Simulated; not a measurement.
We consider PbS (Cmcm, No. 63, 4 atoms in the cell; start mp-1018115; another space group than a measured phase of this formula), described by PBEsol (plane waves, PAW).

Settings: plane-wave cutoff 520 eV, 8×8×8 k mesh, Fermi–Dirac smearing 0.01 eV, scalar-relativistic PAW data made under PBE.

Cell (relaxed at this level):

```cif
data_Pb2S2
_chemical_formula_sum 'Pb2 S2'
_space_group_name_H-M_alt 'P 1'
_space_group_IT_number 1
_cell_length_a 6.14616
_cell_length_b 6.14616
_cell_length_c 4.23516
_cell_angle_alpha 90.000
_cell_angle_beta 90.000
_cell_angle_gamma 141.050
loop_
_space_group_symop_operation_xyz
  'x, y, z'
loop_
_atom_site_label
_atom_site_type_symbol
_atom_site_fract_x
_atom_site_fract_y
_atom_site_fract_z
_atom_site_occupancy
Pb1 Pb 0.87308 0.12692 0.75000 1
Pb2 Pb 0.12692 0.87308 0.25000 1
S1 S 0.64112 0.35888 0.75000 1
S2 S 0.35888 0.64112 0.25000 1
```

Q: Estimate the band gap, Γ–Γ gap and bulk modulus that the calculation returns.

A: 
- band gap: 0.97 eV (on the SCF k mesh)
- Γ–Γ gap: 5.14 eV
- bulk modulus: 37.2 GPa

Note: the relaxation could not lower the start's symmetry, so the cell can be a saddle point above a distorted one; the bulk modulus is −V dP/dV from two relaxed cells at ±2 % in volume.

Spin–orbit coupling is not included; with these elements it can move the gap by several tenths of an eV or more.

The computed numbers hold no vibrational or temperature effects.

The result took very roughly 70 core-seconds.

A start named mp-… is a Materials Project structure, which need not be a measured phase.

The program is a quantum-chemistry and plane-wave code.
